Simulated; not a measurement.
Starting geometry of a relaxation of a model of amorphous germanium selenide (Ge36Se54), as a machine-learned potential (CHGNet) left it. It is a model cell: composition and starting density were chosen by hand, and all elements were melted together.

```xyz
90
Lattice="13.7963 0.0000 0.0000 0.0000 13.7963 0.0000 0.0000 0.0000 13.7963" Properties=species:S:1:pos:R:3 pbc="T T T"
Ge    10.5840     2.6568    12.0000
Ge     2.8822     9.5707     5.8394
Ge     8.8068    11.1406     0.4437
Ge     9.6971    12.8991    11.9777
Ge    11.4062     6.5248     0.0179
Ge    13.6655     2.8626     3.2095
Ge     0.9308     9.3405    11.4706
Ge     9.2835    13.6771     3.5268
Ge     8.0005     7.3055     0.6414
Ge     7.8696     3.3239     6.1016
Ge     4.3381     0.9065     5.3552
Ge     1.1162     3.6205     0.1094
Ge    10.1705    10.5892     5.6041
Ge     2.3676     8.6813     2.4859
Ge     2.9015     1.0853     1.6992
Ge    13.2111     1.3915     8.8976
Ge     4.9509    13.7836    10.6602
Ge     5.1280     4.4417     6.8481
Ge     2.2136     2.8142     9.3878
Ge     8.4943    11.5024     8.8491
Ge     5.4826    11.0576     8.4263
Ge     5.2333     0.0646     1.1044
Ge    12.6666     5.0878    10.7824
Ge    12.3567     9.7093     2.3538
Ge     6.4959     3.5684     9.6891
Ge     4.1105     3.0171    12.3780
Ge    12.7694     5.6457     4.5427
Ge     4.0834    11.4230     3.0440
Ge     4.2468     6.1933     9.7799
Ge    11.6643     4.6512     7.9433
Ge    12.7835    11.5734    10.3757
Ge    13.2801     9.8383     7.6550
Ge     6.7892     4.6487     1.9050
Ge     4.6022     8.3190    13.1733
Ge     6.9107    10.8415     5.3291
Ge     9.8186     3.7253     2.5197
Se     8.5875     9.3053     4.4134
Se     3.3713     5.8831     7.5329
Se    11.0345     0.5878    13.2466
Se     0.7295    11.8022    11.9658
Se     4.7007     9.1211     3.2118
Se     2.3012     1.3900     4.0531
Se     6.5988     5.9392    10.0498
Se     3.6227    12.3008     9.1866
Se     8.3691     6.2487     2.8467
Se    12.3966    10.0458     4.8441
Se     0.1670     3.7363     5.4822
Se     6.1833     5.9176    13.6068
Se     7.1959     5.6222     6.6547
Se    10.3647    10.6267    12.4902
Se    10.3911    11.8840     2.1511
Se     1.8700     9.4769     7.9805
Se     8.1674     2.4756     8.4061
Se     2.8676     4.8964    11.3289
Se     1.7066     7.8093     4.6167
Se     5.3185     9.2398     6.7365
Se    11.5408     2.3095     7.4465
Se     0.8695    10.3912     1.7502
Se     9.7997    13.3599     9.6286
Se     5.7720    13.2326     3.6018
Se     3.6613     3.4359     0.9723
Se     0.4580     4.9351     2.0672
Se     6.9234    12.7424     7.3272
Se    13.4321     6.7290    12.5000
Se    11.2237     1.9137     3.3547
Se     7.5438    12.9817    13.2475
Se     2.7214     7.3072     0.5642
Se     9.8191     9.7629     7.8582
Se     6.4071     2.3786    11.8295
Se     2.8072     1.1737    11.5253
Se     3.6410     8.3356    10.7539
Se     7.0136     9.5711     0.8294
Se     4.6878     2.4928     8.3895
Se     2.5513    11.7470     4.8744
Se     7.8554     2.4758     1.6443
Se    13.1097    12.3409     8.1172
Se    12.5461     9.1266    10.1158
Se     5.2974     3.2196     4.7345
Se     9.4946     7.2148    12.5889
Se    11.2023     4.1274     0.3514
Se    10.8852     5.9268     6.1055
Se     6.9070    10.3341    10.2186
Se     0.5488     1.3072     1.0058
Se    11.6640     7.2392     2.2962
Se    10.1110    12.9790     5.7188
Se    10.3618     4.9642    10.0031
Se    13.7582     5.5838     8.7433
Se     3.6542    11.9904     0.7293
Se     1.4569     1.1987     7.6633
Se    13.1314     2.6549    11.1767
```

Level of theory: PBE, scalar-relativistic without spin-orbit coupling, PAW (unnamed code default set, large-core Se) (plane waves to 420 eV). Sampling: the zone centre alone; Fermi-Dirac width 0.05 eV; no spin polarisation. The cell is held.

Cut-offs for bonds: Ge-Ge 2.85 Å, Ge-Se 2.92 Å, Se-Se 2.76 Å.

Q: What does the relaxation do?

A: The energy falls by 81 meV/atom in 39 steps, and the largest force component goes from 1.09 to 0.011 eV/Å. Self-consistency was reached. Stress components of up to 0.9 GPa stay. Mean coordination at one set of cut-offs (metal atoms count anions alone where O, N, F or Cl are present): Ge 3.42 to 3.53, Se 2.24 to 2.28.

Q: How do the atoms move (Å, apart from the cell's own change and a common shift)?

A: 
```json
[
 {"atom": "Se78", "dx": "-1.85", "dy": "0.34", "dz": "0.12"},
 {"atom": "Se46", "dx": "0.20", "dy": "-1.18", "dz": "1.37"},
 {"atom": "Se75", "dx": "-1.05", "dy": "0.17", "dz": "1.24"},
 {"atom": "Ge33", "dx": "-0.75", "dy": "0.39", "dz": "1.13"},
 {"atom": "Ge36", "dx": "-0.72", "dy": "-0.60", "dz": "0.84"},
 {"atom": "Se39", "dx": "0.93", "dy": "-0.39", "dz": "-0.73"},
 {"atom": "Ge35", "dx": "0.58", "dy": "0.11", "dz": "-1.06"},
 {"atom": "Se65", "dx": "-0.82", "dy": "-0.87", "dz": "0.07"},
 {"atom": "Ge8", "dx": "0.30", "dy": "-1.12", "dz": "0.28"},
 {"atom": "Ge10", "dx": "0.80", "dy": "0.75", "dz": "-0.17"},
 {"atom": "Se49", "dx": "-0.57", "dy": "-0.04", "dz": "-0.95"},
 {"atom": "Se85", "dx": "0.97", "dy": "-0.53", "dz": "0.00"},
 {"atom": "Se44", "dx": "-0.02", "dy": "0.46", "dz": "-0.89"},
 {"atom": "Ge13", "dx": "0.41", "dy": "-0.39", "dz": "0.73"},
 {"atom": "Se42", "dx": "-0.52", "dy": "-0.57", "dz": "-0.43"},
 {"atom": "Ge24", "dx": "-0.09", "dy": "-0.25", "dz": "0.81"},
 {"atom": "Ge17", "dx": "0.18", "dy": "0.15", "dz": "-0.80"},
 {"atom": "Se66", "dx": "0.70", "dy": "0.15", "dz": "0.43"},
 {"atom": "Se81", "dx": "-0.78", "dy": "0.20", "dz": "0.17"},
 {"atom": "Se63", "dx": "0.42", "dy": "-0.32", "dz": "-0.60"},
 {"atom": "Se68", "dx": "0.09", "dy": "0.12", "dz": "0.78"},
 {"atom": "Se88", "dx": "-0.78", "dy": "-0.10", "dz": "0.05"},
 {"atom": "Se51", "dx": "0.68", "dy": "-0.36", "dz": "-0.18"},
 {"atom": "Se62", "dx": "0.33", "dy": "-0.40", "dz": "0.58"},
 {"atom": "Ge11", "dx": "-0.75", "dy": "0.19", "dz": "-0.02"},
 {"atom": "Se82", "dx": "-0.43", "dy": "0.56", "dz": "-0.25"},
 {"atom": "Se72", "dx": "0.47", "dy": "0.12", "dz": "0.56"},
 {"atom": "Se40", "dx": "0.61", "dy": "0.08", "dz": "-0.38"},
 {"atom": "Se57", "dx": "0.17", "dy": "0.45", "dz": "-0.51"},
 {"atom": "Ge12", "dx": "-0.64", "dy": "0.18", "dz": "0.00"},
 {"atom": "Se37", "dx": "0.53", "dy": "-0.16", "dz": "0.38"},
 {"atom": "Ge21", "dx": "-0.08", "dy": "0.23", "dz": "-0.62"},
 {"atom": "Ge22", "dx": "-0.49", "dy": "-0.24", "dz": "-0.34"},
 {"atom": "Se60", "dx": "-0.55", "dy": "0.14", "dz": "-0.30"},
 {"atom": "Se59", "dx": "-0.50", "dy": "0.37", "dz": "0.14"},
 {"atom": "Se54", "dx": "0.50", "dy": "0.20", "dz": "0.31"},
 {"atom": "Ge6", "dx": "-0.27", "dy": "-0.54", "dz": "-0.04"},
 {"atom": "Se80", "dx": "0.35", "dy": "-0.48", "dz": "0.01"},
 {"atom": "Se53", "dx": "0.38", "dy": "0.38", "dz": "-0.23"},
 {"atom": "Ge32", "dx": "0.37", "dy": "0.10", "dz": "0.44"},
 {"atom": "Ge7", "dx": "0.36", "dy": "0.16", "dz": "0.43"},
 {"atom": "Ge27", "dx": "0.38", "dy": "0.28", "dz": "-0.32"},
 {"atom": "Ge1", "dx": "0.51", "dy": "-0.20", "dz": "-0.16"},
 {"atom": "Se69", "dx": "0.36", "dy": "0.43", "dz": "0.02"},
 {"atom": "Se58", "dx": "-0.43", "dy": "-0.35", "dz": "0.03"},
 {"atom": "Se48", "dx": "-0.18", "dy": "0.52", "dz": "0.04"},
 {"atom": "Se90", "dx": "0.36", "dy": "0.36", "dz": "-0.18"},
 {"atom": "Se43", "dx": "0.17", "dy": "0.15", "dz": "-0.49"},
 {"atom": "Se77", "dx": "0.50", "dy": "-0.06", "dz": "0.16"},
 {"atom": "Se87", "dx": "-0.23", "dy": "0.35", "dz": "-0.32"},
 {"atom": "Se74", "dx": "-0.48", "dy": "-0.16", "dz": "0.05"},
 {"atom": "Ge28", "dx": "-0.48", "dy": "0.17", "dz": "-0.02"},
 {"atom": "Se47", "dx": "-0.48", "dy": "-0.14", "dz": "0.07"},
 {"atom": "Ge30", "dx": "-0.32", "dy": "0.38", "dz": "-0.01"},
 {"atom": "Se56", "dx": "-0.15", "dy": "0.18", "dz": "-0.43"},
 {"atom": "Se70", "dx": "0.39", "dy": "0.03", "dz": "-0.29"},
 {"atom": "Ge18", "dx": "-0.41", "dy": "0.00", "dz": "-0.23"},
 {"atom": "Se71", "dx": "0.39", "dy": "0.22", "dz": "0.13"},
 {"atom": "Ge5", "dx": "0.09", "dy": "-0.44", "dz": "0.10"},
 {"atom": "Se41", "dx": "-0.25", "dy": "0.22", "dz": "-0.32"},
 {"atom": "Ge3", "dx": "0.42", "dy": "-0.13", "dz": "0.00"},
 {"atom": "Se83", "dx": "-0.11", "dy": "0.01", "dz": "-0.42"},
 {"atom": "Ge15", "dx": "-0.15", "dy": "0.20", "dz": "-0.34"},
 {"atom": "Ge19", "dx": "0.24", "dy": "0.34", "dz": "-0.05"},
 {"atom": "Ge34", "dx": "-0.05", "dy": "0.20", "dz": "0.37"},
 {"atom": "Se50", "dx": "-0.12", "dy": "-0.14", "dz": "-0.37"},
 {"atom": "Se55", "dx": "0.22", "dy": "-0.33", "dz": "-0.04"},
 {"atom": "Se52", "dx": "0.23", "dy": "-0.30", "dz": "0.08"},
 {"atom": "Ge25", "dx": "0.32", "dy": "0.13", "dz": "-0.10"},
 {"atom": "Se89", "dx": "0.02", "dy": "0.33", "dz": "0.07"},
 {"atom": "Ge29", "dx": "0.19", "dy": "0.23", "dz": "0.15"},
 {"atom": "Se79", "dx": "0.10", "dy": "-0.09", "dz": "0.29"},
 {"atom": "Se38", "dx": "-0.10", "dy": "0.06", "dz": "0.29"},
 {"atom": "Se73", "dx": "0.28", "dy": "0.14", "dz": "-0.04"},
 {"atom": "Ge23", "dx": "0.07", "dy": "0.23", "dz": "-0.18"},
 {"atom": "Ge31", "dx": "0.06", "dy": "0.16", "dz": "0.24"},
 {"atom": "Ge26", "dx": "0.28", "dy": "0.02", "dz": "-0.04"},
 {"atom": "Se86", "dx": "0.02", "dy": "0.24", "dz": "0.14"},
 {"atom": "Se76", "dx": "0.26", "dy": "-0.05", "dz": "0.03"},
 {"atom": "Ge14", "dx": "-0.18", "dy": "-0.17", "dz": "-0.10"},
 {"atom": "Se67", "dx": "-0.16", "dy": "-0.21", "dz": "-0.01"},
 {"atom": "Se61", "dx": "-0.07", "dy": "0.15", "dz": "-0.20"},
 {"atom": "Ge9", "dx": "-0.06", "dy": "-0.02", "dz": "0.23"},
 {"atom": "Ge4", "dx": "0.23", "dy": "-0.01", "dz": "-0.03"},
 {"atom": "Ge20", "dx": "-0.08", "dy": "0.21", "dz": "-0.04"},
 {"atom": "Se84", "dx": "-0.02", "dy": "-0.20", "dz": "0.02"},
 {"atom": "Se45", "dx": "0.04", "dy": "-0.19", "dz": "-0.02"},
 {"atom": "Ge2", "dx": "-0.11", "dy": "-0.09", "dz": "-0.04"},
 {"atom": "Ge16", "dx": "-0.11", "dy": "-0.06", "dz": "-0.06"},
 {"atom": "Se64", "dx": "-0.04", "dy": "-0.07", "dz": "-0.03"}
]
```
